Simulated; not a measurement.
# Pressure series in FeO

Consider FeO in the rock salt structure (space group Fm-3m, No. 225; ferromagnetic).

```
CELL_PARAMETERS angstrom
      0.00000     2.12293     2.12293
      2.12293     0.00000     2.12293
      2.12293     2.12293     0.00000
ATOMIC_POSITIONS crystal
  O  0.00000 0.00000 0.00000
  Fe 0.50000 0.50000 0.50000
```

Cell and atoms are relaxed at each pressure.

The values are results of PBEsol, PAW, 420 eV (without spin-orbit coupling), not measurements.

Notes on the quantities. enthalpy: H = E + PV relative to the base's energy.

```csv
variant,shortest interatomic distance,enthalpy
base,212.3 pm,–
pressure −2 GPa,(withheld),-0.12 eV/atom
pressure −1 GPa,212.6 pm,-0.06 eV/atom
pressure 1.8 GPa,(withheld),+0.11 eV/atom
pressure 4.2 GPa,210.9 pm,+0.25 eV/atom
pressure 9 GPa,(withheld),+0.53 eV/atom
pressure 18 GPa,206.7 pm,+1.03 eV/atom
pressure 30 GPa,(withheld),+1.68 eV/atom
pressure 45 GPa,199.4 pm,+2.44 eV/atom
pressure 60 GPa,196.3 pm,+3.17 eV/atom
```

**Question.** Some entries are withheld; estimate them.

**Answer.** 
- pressure −2 GPa, shortest interatomic distance: 213.0 pm
- pressure 1.8 GPa, shortest interatomic distance: 211.7 pm
- pressure 9 GPa, shortest interatomic distance: 209.5 pm
- pressure 30 GPa, shortest interatomic distance: 203.2 pm

Load acts through the strain it causes; cell and atoms are relaxed under it. Whether these cells are dynamically stable was not tested. No other phases were tried under pressure. No Hubbard U is applied and the magnetic state is the run's own (FeO ferromagnetic); other magnetic orders, which need larger cells, were not tried and can change the gap. In its common phase, real FeO is an antiferromagnetic insulator at low temperature.
